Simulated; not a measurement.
Here is the system:

```
InSb
1.0
    0.00000     3.42164     3.42164
    3.42164     0.00000     3.42164
    3.42164     3.42164     0.00000
Sb In
1 1
Direct
  0.75000   0.75000   0.75000
  0.00000   0.00000   0.00000
```

No spin polarisation.

A single point on InSb with a change (isotropic strain +3.14 %), its geometry relaxed with PBE.

Level of theory: r2SCAN, no SOC, earlier PAW set. Settings: 12×12×12 k-points, 0.05 eV Fermi–Dirac smearing.

Q: Predict the pressure and band gap.

A: 
- Pressure: -4.1 GPa
- Band gap: zero

Single points use the geometry relaxed with PBE. With Sb present, leaving out spin-orbit coupling can change the band edges. Stability against distortions was not tested. All final runs are without spin polarisation. The cell was made from InSb in the zinc blende structure (space group F-43m, No. 216) by this change: isotropic strain +3.14 %. The strain is measured from the PBE lattice constant, and the cell is held fixed. Semilocal functionals underestimate the gap of unstrained InSb, but stretching also closes it: here the s-like level at Γ lies well below the threefold p-like level, so the band order is inverted.
